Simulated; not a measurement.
Consider a (001) superlattice of 6 layers of CdSe and 6 of LiBr (both in the rock salt type), in-plane lattice that of BaO; the cell holds Cd6Se6Li6Br6 (CdSe held in this type, which need not be the stable form).

All values below come from PBE (plane waves to 420 eV, PAW). Spin–orbit coupling is left out; PBE gaps are too small against experiment. Its k-point mesh 8×8×1, Fermi–Dirac width 0.01 eV.

### Question
Predict its period and gap.

### Answer
- period: 34.25 Å
- in-plane lattice vector: 3.941 Å
- strain of bulk CdSe held on this lattice, in plane and along the normal: -2.85 %, then +2.31 %
- strain of bulk LiBr held on this lattice, in plane and along the normal: +1.16 %, then -0.93 %
- PBE gap of the superlattice over the mesh and listed points off it: closed, bands overlapping by 0.2 eV
